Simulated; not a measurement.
Functionals compared on F on the 1x1 (0001) surface of Ti3Al (cut with top plane Al + 3 Ti), one in a 1x1 cell, started at the site 'bridge Ti-Ti (span 3.0 Å)', in the program (plane waves, PAW). The structure was relaxed with PBE; the other rows are single points on it, each with its references at the same level. Cutoff 420 eV (500 eV for r2SCAN).

Host crystal: Ti3Al, a metal or without a clear band gap (PBE).

Set-up: 17 atoms, 7.1 Å thick at the start under the adsorbate (thin: gaps and levels are the slab's own); mesh 6x6x1; 0.1 eV smearing; dipole correction on; 8 atoms held, the rest relaxed; held to the start's symmetry, so lower structures may exist; no spin, no spin-orbit, no U, no dispersion correction. At the end it is bonded to 3 Ti. In PBE it is, or lies within 0.03 eV of, the lowest of the starts that converged. These notes are the PBE run's. Adsorption energies are against ½ F2(g). A negative adsorption energy means that the adsorbate is more stable on the surface than in its reference.

```csv
functional,adsorption energy (eV),work function of the top face (eV),change of the work function (eV),rough cost of the single point
PBE,-5.46,4.10,-0.21,–
RPBE,-5.24,3.97,-0.21,about 2.3 core-minutes (a rough figure)
r2SCAN,-6.01,4.15,-0.21,around 4 core-minutes (rough)
```

The program is a code for electronic structure.
